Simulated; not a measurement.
The parent structure is AgBr in the rock salt structure (space group Fm-3m, No. 225; a = 5.841 Å). Axes: x, y, z lie along the cube axes.

Method: PBE, scalar-relativistic without spin-orbit coupling.

A first run, uniaxial strain ε_yy = +0.97 %, gives secant values C11 ≈ 49 GPa and C12 ≈ 31 GPa from its stress. A second run applies biaxial strain +2.36 %, plane normal [001], relaxed out of plane.

Problem. What does linear elasticity predict for −ε⊥/ε∥ in the second run, and what does the run give?

Solution. Linear elasticity: 2 C12/C11 = 1.27. The run gives 1.08; any difference comes from nonlinear terms at these strains and numerical noise.

Whether these cells are dynamically stable was not tested.
